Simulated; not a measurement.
Base system: HgSe in the zinc blende structure (space group F-43m, No. 216; a = 6.2596 Å). Axes: x, y, z lie along the cube axes.

Level of theory: PBE (plane waves to 420 eV, PAW, scalar-relativistic without spin-orbit coupling), earlier PAW set.

For the base:

```
Item                              Value
-----------------------------  --------
Pressure                        0.0 GPa
Shortest interatomic distance  271.0 pm
```

One thing is altered: the symmetric strain tensor [0.0046 -0.0032 0.0006; -0.0032 0.0023 -0.0140; 0.0006 -0.0140 0.0004], atoms relaxed at fixed cell.

### Question
Predict the new pressure, energy relative to the base, valley order, largest internal atomic displacement and shortest interatomic distance.

### Answer
The pressure (mean of the normal stresses, compression positive) goes from zero to -0.3 GPa; the energy grows by 1.9 meV/atom; the valley order (the lowest conduction-band minima on the path, energy above the VBM, named in the base's zone) is Γ 0.02 eV; L along [111] 0.96 eV; L along [1-1-1] 0.99 eV; L along [11-1] 1.14 eV; the largest internal atomic displacement comes out as 0.019 Å; the shortest interatomic distance increases by 0.21 pm to 271.3 pm.

With Hg present, leaving out spin-orbit coupling can change the band edges. No phonon test of stability was made. All final runs are without spin polarisation. Gaps under 0.05 eV, about the width of the smearing, are given as zero.

The program is a code for electronic structure.
